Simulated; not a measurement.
Input and output of a self-consistent single point for a (110) slab of SiRu (cut from a parent of space group no. 221; 10 atoms in the cell) (unnamed code).

Level of theory: LDA (PW92), default PAW files made with PBE (plane waves; the unnamed code).

```
CELL_PARAMETERS angstrom
      2.90154     0.00000     0.00000
      0.00000     4.10340     0.00000
      0.00000     0.00000    22.20679
ATOMIC_POSITIONS crystal
  Si 0.50000 0.25000 0.31522
  Ru 0.00000 0.75000 0.31522
  Si 0.50000 0.75000 0.40761
  Ru 0.00000 0.25000 0.40761
  Si 0.50000 0.25000 0.50000
  Ru 0.00000 0.75000 0.50000
  Si 0.50000 0.75000 0.59239
  Ru 0.00000 0.25000 0.59239
  Si 0.50000 0.25000 0.68478
  Ru 0.00000 0.75000 0.68478
```

Reference input (self-consistent single point, DFT, LDA (PW92), plane waves, default PAW files made with PBE): basis.ecutwfc = 420 eV; kpoints.mp_grid.grid = 7 5 1; hamiltonian.xc = lda; hamiltonian.pseudopotentials = {kind: paw} (the program's default PAW files); scf.occupations.method = fermi_dirac; scf.occupations.width = 0.1 eV. This run's input differs from it in these lines:

Unnamed-code input:
```diff
@@ -20,3 +20,3 @@
   mp_grid:
-    grid: [7, 5, 1]
+    grid: [13, 9, 1]
 hamiltonian:
```

Output, abridged:

```
SCF iter   1: F=—  HF=-31838.611621 eV  |F-HF|=—  |Δ(HF+E_count)|=         —  Δρ=7.33e-3  dr2=4.10e-1  ethr=1.77e-3  ⟨swp⟩=11.1  Hψ=11751  notcnv=0  defer=2
all-band conjugate gradients solve this SCF's bands
preconditioner: auto → LDOS
SCF iter   2: F=—  HF=-31838.623302 eV  |F-HF|=—  |Δ(HF+E_count)|=   1.17e-2  Δρ=7.42e-3  dr2=3.38e-1  ethr=4.10e-4  ⟨swp⟩=2.9  Hψ=3715  notcnv=0  defer=2
   [... lines left out ...]
SCF iter   5: F=—  HF=-31838.574989 eV  |F-HF|=—  |Δ(HF+E_count)|=   1.30e-5  Δρ=1.26e-4  dr2=6.58e-5  ethr=3.48e-7  ⟨swp⟩=2.3  Hψ=3235  notcnv=0  defer=2
SCF iter   6: F=—  HF=-31838.575026 eV  |F-HF|=—  |Δ(HF+E_count)|=   3.71e-5  Δρ=3.87e-5  dr2=6.74e-6  ethr=6.58e-8  ⟨swp⟩=2.1  Hψ=3180  notcnv=0  defer=2
SCF iter   7: F=—  HF=-31838.575026 eV  |F-HF|=—  |Δ(HF+E_count)|=   5.17e-7  Δρ=1.35e-5  dr2=8.66e-7  ethr=6.74e-9  ⟨swp⟩=2.9  Hψ=4408  notcnv=0  defer=2
SCF iter   8: F=-31838.575026 eV  HF=-31838.575026 eV  |F-HF|=1.48e-8  |Δ(HF+E_count)|=   2.64e-8  Δρ=3.74e-6  dr2=8.03e-8  ethr=1.00e-10  ⟨swp⟩=9.5  Hψ=11595  notcnv=0
SCF 1 converged in 8 iterations: F = -31838.575026 eV  dr2 = 8.03e-8
Free energy (F): -31838.575026 eV
Internal energy: -31838.462687 eV  (E = F + TS)
E sigma→0 (E₀):  -31838.518857 eV
Entropy (-TS):   -0.112339 eV (-11.234 meV/atom)
Fermi energy:    6.236963 eV
--- Forces (eV/Å), atoms counted from 1 ---
  atom   1  Si     0.00000000     0.00000000    -0.58305842
  atom   2  Ru     0.00000000     0.00000000     1.38690815
  atom   3  Si     0.00000000     0.00000000    -1.05545109
  atom   4  Ru     0.00000000     0.00000000     0.49075056
  atom   5  Si     0.00000000     0.00000000     0.00000000
  atom   6  Ru    -0.00000000     0.00000000     0.00000000
  atom   7  Si     0.00000000     0.00000000     1.05545109
  atom   8  Ru     0.00000000     0.00000000    -0.49075056
  atom   9  Si     0.00000000     0.00000000     0.58305842
  atom  10  Ru     0.00000000     0.00000000    -1.38690815
--- Stress (GPa, compression-positive) ---
       -5.445976       0.000000       0.000000
        0.000000      -6.822032       0.000000
        0.000000       0.000000      -2.591208
  P = ⅓ Tr σ = -4.9531 GPa (-49.531 kbar)
  The stress holds the Pulay correction. Without it, at fixed plane waves, as pw.x and ABINIT print it: P = -4.9735 GPa
```

The run converged in 8 iterations. Against the reference run the free energy falls by 1.7 meV/atom and the largest force goes from 1.349 to 1.387 eV/Å.

The starting cell comes from a database of computed structures (which also holds hypothetical and non-ambient phases and stackings), without a prior relaxation at this level. The slab is cut from that crystal, and its faces are unrelaxed. Its lattice was rescaled by up to half a per cent. Spin polarisation is off. Forces in this geometry exceed 1 eV/Å.

Cost on one core of a shared machine: roughly 40 s.
